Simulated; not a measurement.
Consider a (111) superlattice of 4 double layers of MgTe and 5 of HgTe (both in the zinc blende type), in-plane lattice that of InSb; the cell holds Mg4Te9Hg5 (MgTe held in this type, which need not be the stable form).

Calculation: PBE (plane waves to 420 eV, PAW). Spin–orbit coupling is left out; with elements this heavy it can move edges by tenths of an eV. Its k-point mesh 9×9×1, Fermi–Dirac width 0.01 eV.

Problem. Predict its period and gap.

Solution. 
- period = 34.00 Å
- in-plane lattice vector = 4.692 Å
- strain of bulk MgTe held on this lattice, in plane and along the normal = +1.94 %, then -1.53 %
- PBE gap of the superlattice over the mesh and listed points off it = under 0.05 eV
